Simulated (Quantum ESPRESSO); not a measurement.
## A self-consistent single point of ZnSiP2 (I-42d, 8 atoms in the cell) with Quantum ESPRESSO

Method: PBE, PSlibrary ultrasoft (PBE) pseudopotentials (plane waves; Quantum ESPRESSO).

Input:

```fortran
&control
    calculation = 'scf',
    prefix = 'run',
    outdir = './tmp/',
    pseudo_dir = './',
    verbosity = 'high',
    tprnfor = .true.,
    tstress = .true.,
/
&system
    ibrav = 0,
    nat = 8,
    ntyp = 3,
    ecutwfc = 50,
    ecutrho = 300,
    occupations = 'smearing',
    smearing = 'gauss',
    degauss = 0.00147,
/
&electrons
    conv_thr = 1e-10,
/
ATOMIC_SPECIES
Zn    65.3800  Zn.pbe-dn-rrkjus_psl.1.0.0.UPF
Si    28.0850  Si.pbe-n-rrkjus_psl.1.0.0.UPF
P     30.9738  P.pbe-n-rrkjus_psl.1.0.0.UPF
CELL_PARAMETERS angstrom
  -2.7294300000     2.7294300000     5.2768980000
   2.7294300000    -2.7294300000     5.2768980000
   2.7294300000     2.7294300000    -5.2768980000
ATOMIC_POSITIONS crystal
Zn    0.0000000000    0.0000000000    0.0000000000
Zn    0.7500000000    0.2500000000    0.5000000000
Si    0.5000000000    0.5000000000    0.0000000000
Si    0.2500000000    0.7500000000    0.5000000000
P     0.8750000000    0.8560000000    0.4810000000
P     0.1440000000    0.6250000000    0.0190000000
P     0.3750000000    0.3940000000    0.5190000000
P     0.6060000000    0.1250000000    0.9810000000
K_POINTS automatic
4 4 4  0 0 0
```

Log, with long lists cut:

```
     file Zn.pbe-dn-rrkjus_psl.1.0.0.UPF: wavefunction(s)  3D renormalized
     Message from routine setup:
     using ibrav=0 with symmetry is DISCOURAGED, use correct ibrav instead
     G-vector sticks info
     --------------------
     sticks:   dense  smooth     PW     G-vecs:    dense   smooth      PW
     Sum        3467    2313    735                93047    50673    9165

     bravais-lattice index     =            0
     lattice parameter (alat)  =      12.3550  a.u.
     unit-cell volume          =    1061.1559 (a.u.)^3
     number of atoms/cell      =            8
     number of atomic types    =            3
     number of electrons       =        52.00
     number of Kohn-Sham states=           31
     kinetic-energy cutoff     =      50.0000  Ry
     charge density cutoff     =     300.0000  Ry
     scf convergence threshold =      1.0E-10
     mixing beta               =       0.7000
     number of iterations used =            8  plain     mixing
     Exchange-correlation= PBE
                           (   1   4   3   4   0   0   0)

     crystal axes: (cart. coord. in units of alat)
               a(1) = (  -0.417473   0.417473   0.807114 )
               a(2) = (   0.417473  -0.417473   0.807114 )
               a(3) = (   0.417473   0.417473  -0.807114 )

     reciprocal axes: (cart. coord. in units 2 pi/alat)
               b(1) = (  0.000000  1.197683  0.619491 )
               b(2) = (  1.197683  0.000000  0.619491 )
               b(3) = (  1.197683  1.197683  0.000000 )

     ./Zn.pbe-dn-rrkjus_psl.1.0.0.UPF
     Pseudo is Ultrasoft + core correction, Zval = 12.0
     Using radial grid of 1201 points,  6 beta functions with:
     Q(r) pseudized with 0 coefficients

     ./Si.pbe-n-rrkjus_psl.1.0.0.UPF
     Pseudo is Ultrasoft + core correction, Zval =  4.0
     Using radial grid of 1141 points,  6 beta functions with:
     Q(r) pseudized with 0 coefficients

   [... lines left out ...]
         1        Zn     tau(   1) = (  0.0000000  0.0000000  0.0000000  )
         2        Zn     tau(   2) = (  0.7500000  0.2500000  0.5000000  )
         3        Si     tau(   3) = (  0.5000000  0.5000000  0.0000000  )
         4        Si     tau(   4) = (  0.2500000  0.7500000  0.5000000  )
         5        P      tau(   5) = (  0.8750000  0.8560000  0.4810000  )
         6        P      tau(   6) = (  0.1440000  0.6250000  0.0190000  )
         7        P      tau(   7) = (  0.3750000  0.3940000  0.5190000  )
         8        P      tau(   8) = (  0.6060000  0.1250000  0.9810000  )

     number of k points=    13  Gaussian smearing, width (Ry)=  0.0015
                       cart. coord. in units 2pi/alat
        k(    1) = (   0.0000000   0.0000000   0.0000000), wk =   0.0312500
        k(    2) = (   0.2994207   0.2994207   0.0000000), wk =   0.1250000
        k(    3) = (  -0.5988415  -0.5988415   0.0000000), wk =   0.0625000
   [... 10 lines left out ...]

     Dense  grid:    93047 G-vectors     FFT dimensions: (  72,  72,  72)

     Smooth grid:    50673 G-vectors     FFT dimensions: (  60,  60,  60)

     Initial potential from superposition of free atoms

     starting charge      51.9911, renormalised to      52.0000
     Self-consistent Calculation

     iteration #  1     ecut=    50.00 Ry     beta= 0.70
     Davidson diagonalization with overlap

---- Real-time Memory Report at c_bands before calling an iterative solver
           358 MiB given to the printing process from OS
           122 MiB allocation reported by mallinfo(arena+hblkhd)
------------------
     ethr =  1.00E-02,  avg # of iterations =  4.5

     Threshold (ethr) on eigenvalues was too large:
     Diagonalizing with lowered threshold

     Davidson diagonalization with overlap

---- Real-time Memory Report at c_bands before calling an iterative solver
           415 MiB given to the printing process from OS
           146 MiB allocation reported by mallinfo(arena+hblkhd)
------------------
     ethr =  4.26E-04,  avg # of iterations =  2.1

     total energy              =    -375.85441298 Ry
     estimated scf accuracy    <       0.22588761 Ry

     iteration #  2     ecut=    50.00 Ry     beta= 0.70
     Davidson diagonalization with overlap

   [... lines left out ...]
------------------
     ethr =  1.03E-04,  avg # of iterations =  5.2

     total energy              =    -375.89616539 Ry
     estimated scf accuracy    <       0.01537993 Ry

   [... 6 blocks of this kind left out ...]

     iteration # 10     ecut=    50.00 Ry     beta= 0.70
     Davidson diagonalization with overlap

---- Real-time Memory Report at c_bands before calling an iterative solver
           433 MiB given to the printing process from OS
           164 MiB allocation reported by mallinfo(arena+hblkhd)
------------------
     ethr =  1.49E-11,  avg # of iterations =  5.7

     total energy              =    -375.90025116 Ry
     estimated scf accuracy    <          8.6E-09 Ry

     iteration # 11     ecut=    50.00 Ry     beta= 0.70
     Davidson diagonalization with overlap

---- Real-time Memory Report at c_bands before calling an iterative solver
           434 MiB given to the printing process from OS
           164 MiB allocation reported by mallinfo(arena+hblkhd)
------------------
     ethr =  1.49E-11,  avg # of iterations =  2.0
     End of self-consistent calculation

          k = 0.0000 0.0000 0.0000 (  6387 PWs)   bands (ev):

    -6.4088  -3.5866  -3.5866  -3.5795  -2.0731  -0.2180  -0.1635  -0.1635
    -0.1520  -0.0378  -0.0247  -0.0095   0.0875   0.0911   0.0911   0.2700
     1.8369   2.1749   2.1749   2.4927   3.0241   4.1587   4.1587   6.2435
     6.2435   6.3960   7.7605   8.2817   8.6830   9.6732   9.6733

     occupation numbers
     1.0000   1.0000   1.0000   1.0000   1.0000   1.0000   1.0000   1.0000
     1.0000   1.0000   1.0000   1.0000   1.0000   1.0000   1.0000   1.0000
     1.0000   1.0000   1.0000   1.0000   1.0000   1.0000   1.0000   1.0000
     1.0000   1.0000   0.0000   0.0000   0.0000   0.0000   0.0000

          k = 0.2994 0.2994 0.0000 (  6318 PWs)   bands (ev):

    -6.0080  -4.2370  -3.9213  -3.6578  -1.4730  -0.4333  -0.2007  -0.1683
    -0.1107  -0.0971  -0.0931  -0.0067   0.0308   0.0906   0.1481   0.2904
     1.4880   2.0792   2.9257   3.1911   3.4955   3.9085   4.5039   4.9153
     5.3191   6.0712   8.4334   9.1703   9.4641  10.1983  10.3664

     occupation numbers
     1.0000   1.0000   1.0000   1.0000   1.0000   1.0000   1.0000   1.0000
     1.0000   1.0000   1.0000   1.0000   1.0000   1.0000   1.0000   1.0000
     1.0000   1.0000   1.0000   1.0000   1.0000   1.0000   1.0000   1.0000
     1.0000   1.0000   0.0000   0.0000   0.0000   0.0000   0.0000

   [... 11 blocks of this kind left out ...]

     the Fermi energy is     6.6004 ev

!    total energy              =    -375.90025116 Ry
     estimated scf accuracy    <          7.9E-11 Ry
     smearing contrib. (-TS)   =      -0.00000000 Ry
     internal energy E=F+TS    =    -375.90025116 Ry

     The total energy is F=E-TS. E is the sum of the following terms:
     one-electron contribution =    -186.07486560 Ry
     hartree contribution      =     136.38198462 Ry
     xc contribution           =    -124.17795724 Ry
     ewald contribution        =    -202.02941294 Ry

     convergence has been achieved in  11 iterations

     Forces acting on atoms (cartesian axes, Ry/au):

     atom    1 type  1   force =     0.00000000    0.00000000    0.00000000
     atom    2 type  1   force =     0.00000000    0.00000000    0.00000000
     atom    3 type  2   force =     0.00000000    0.00000000    0.00000000
     atom    4 type  2   force =     0.00000000    0.00000000    0.00000000
     atom    5 type  3   force =     0.00268087    0.00000000    0.00000000
     atom    6 type  3   force =     0.00000000   -0.00268087    0.00000000
     atom    7 type  3   force =    -0.00268087    0.00000000    0.00000000
     atom    8 type  3   force =     0.00000000    0.00268087    0.00000000

     Total force =     0.005362     Total SCF correction =     0.000014

          total   stress  (Ry/bohr**3)                   (kbar)     P=      -16.59
  -0.00012028  -0.00000000  -0.00000000          -17.69       -0.00       -0.00
  -0.00000000  -0.00012028   0.00000000           -0.00      -17.69        0.00
  -0.00000000   0.00000000  -0.00009777           -0.00        0.00      -14.38

   JOB DONE.
```

The run converged in 11 iterations.

The starting cell has typed, rounded lattice constants, without a prior relaxation at this level. Its lattice was rescaled by a random factor within 2.5 % of one.

Cost on one core of a shared machine: roughly 2 min.
